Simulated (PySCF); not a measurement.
PySCF 2.14.0, CAM-B3LYP/def2-svp: V(NH)(Cl)2(Me) ([CH3][V](=[NH])([Cl])[Cl]), 9 atoms. The geometry is a generated start, not checked to be a minimum at this level.

```yaml
task: energy
method: cam-b3lyp
basis: def2-svp
two_electron_scheme: exact four-centre integrals
mf.init_guess: minao (default)
mf.DIIS: CDIIS (default)
mf.diis_space: 8 (default)
mf.grids.level: 3 (default)
basis_functions: 115
grid_points: 125920
```

```xyz
9

V     -0.1875    -0.7925     0.3601
N      0.6011    -1.2984    -0.9254
H      1.0906    -1.6835    -1.7329
Cl     0.7958    -1.0417     2.0923
Cl    -2.1576    -1.1561     0.3277
C     -0.0483     1.2134     0.0028
H      0.9782     1.5657     0.1465
H     -0.7000     1.7062     0.7349
H     -0.3723     1.4868    -1.0059
```
Charge 0, spin multiplicity 1.

The reference run uses exact four-centre integrals. Single runs; times are not shown.

Settings tried, all else as in the reference:
- mol.max_memory = 200 MB, mf.direct_scf_tol = 1e-08, mf.conv_tol = 1e-06 Hartree
- mol.max_memory = 200 MB, mf.direct_scf_tol = 1e-07, mf.conv_tol = 1e-06 Hartree
- mol.max_memory = 200 MB, mf.direct_scf_tol = 1e-10

Q: Sort the settings: which keep to the reference within 1.0 meV/atom in energy, and which don't?

A: Within it: mol.max_memory = 200 MB, mf.direct_scf_tol = 1e-10; mol.max_memory = 200 MB, mf.direct_scf_tol = 1e-08, mf.conv_tol = 1e-06 Hartree; mol.max_memory = 200 MB, mf.direct_scf_tol = 1e-07, mf.conv_tol = 1e-06 Hartree. No setting lies outside.

```json
[
 {"setting": "mol.max_memory = 200 MB, mf.direct_scf_tol = 1e-10", "energy against the reference": "under 0.001 meV/atom"},
 {"setting": "mol.max_memory = 200 MB, mf.direct_scf_tol = 1e-08, mf.conv_tol = 1e-06 Hartree", "energy against the reference": "under 0.001 meV/atom"},
 {"setting": "mol.max_memory = 200 MB, mf.direct_scf_tol = 1e-07, mf.conv_tol = 1e-06 Hartree", "energy against the reference": "−0.0089 meV/atom"}
]
```

Total energies are compared; such shifts often cancel in part in energy differences. The small max_memory forces a fully direct SCF, where direct_scf_tol acts; the reference holds its full-range integrals in memory and computes only the long-range exchange of CAM-B3LYP directly. No test of the SCF solution's stability was run. Also tried and not ranked: mol.max_memory = 200 MB, mf.direct_scf_tol = 1e-08 (ended without SCF convergence in 50 cycles); mol.max_memory = 200 MB, mf.direct_scf_tol = 1e-09 (ended without SCF convergence in 50 cycles); mol.max_memory = 200 MB, mf.direct_scf_tol = 1e-11 (same energy as a listed run); mol.max_memory = 200 MB, mf.direct_scf_tol = 1e-12 (same energy as a listed run); mol.max_memory = 200 MB (same energy as a listed run); mol.max_memory = 200 MB, mf.direct_scf_tol = 1e-06, mf.conv_tol = 1e-06 Hartree (ended without SCF convergence in 50 cycles). The tolerance is a choice made for this comparison.
